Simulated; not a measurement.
An input (r2SCAN, PAW, 500 eV (scalar-relativistic without spin-orbit coupling)):

Input:
```yaml
crystal:
  lattice:
    - [4.6528425592, 0, 0]
    - [0, 4.6528425592, 0]
    - [0, 0, 4.6528425592]
  atoms:
    - { symbol: N, position: [0, 0.5, 0] }
    - { symbol: N, position: [0.5, 0.5, 0.5] }
    - { symbol: N, position: [0, 0, 0.5] }
    - { symbol: N, position: [0.5, 0, 0] }
    - { symbol: Zr, position: [0.5, 0, 0.5] }
    - { symbol: Y, position: [0, 0, 0] }
    - { symbol: Zr, position: [0.5, 0.5, 0] }
    - { symbol: Zr, position: [0, 0.5, 0.5] }
basis: { ecutwfc: 500, ecutrho_ratio: 4, xc_grid: 4, fft_grid_basis: typed }
kpoints: { mp_grid: { grid: [10, 10, 10] } }
hamiltonian:
  xc: r2scan
  dispersion: none
  pseudopotentials: { kind: paw }
scf: { occupations: { method: fermi_dirac, width: 0.05 }, convergence: { dr2_threshold: 0.0000000008 } }
output: { forces: true, stress: true }
checkpoint: { write: state.ck, write_every: 1000 }
```

Question: Which symmetry and how many k-points will the program report, and about how many plane waves at Γ?

Answer: Space group Pm-3m (ITA 221) with 48 operations, k-points 56 of 1000, and 2517 plane waves at Γ.

These are small ordered cells, not random alloys; other orderings at the same x differ. No phonon test of stability was made. The final runs are not spin-polarised. An odd electron count without spin: YZr3N4. The cell was made from ZrN by this change: x(Y) = 0.25, 8 atoms, Pm-3m.
